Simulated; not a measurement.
Base system: C in the diamond structure (space group Fd-3m, No. 227; a = 3.5716 Å). Axes: x, y, z lie along the cube axes.

Method: PBE/PAW, no spin-orbit coupling.

Before the change:

* **Band gap**: 4.13 eV
* **Valence-band top at Γ**: 0.00, 0.00, 0.00 eV

Modification: biaxial strain −2.50 %, plane normal [111], relaxed out of plane (Cartesian); in-plane vectors clamped, the third vector and the atoms free.

Problem. How does this affect the in-plane stress?

Solution. The mean in-plane stress (compression positive) comes out as +34.5 GPa.

Problem. What happens to the band gap?

Solution. The band gap increases by 0.02 eV (4.13 eV → 4.15 eV).

Problem. Estimate the effect on the valence-band top at Γ.

Solution. The valence-band top at Γ (three highest levels, from the VBM) becomes 0.00, 0.00, -0.14 eV (base: 0.00, 0.00, 0.00 eV).

No phonon test of stability was made.
